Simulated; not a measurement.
# Number of N neighbours of B in related cells

A. BN (P6₃/mmc)
B. BN (zinc blende, F-43m)

Computed with an electronic-structure code (plane waves, PAW), the program's default PAW set. Each column's cells are at rest at that level. No structure search was made; lower ones may exist. Atoms count as bonded under 1.18 times the sum of their covalent radii (1.35 for H and a metal); two metal atoms count in their first shell alone, and not where both have two or more other neighbours (but for close pairs of Ga, In, Hg or Tl). Mixed cases give the mean and the count of atoms with each number.

```
system  PBE+D3(BJ)
------  ----------
A                3
B                4
```

With PBE+D3(BJ) the value of B exceeds that of A by 1.

The program is a code for electronic structure.
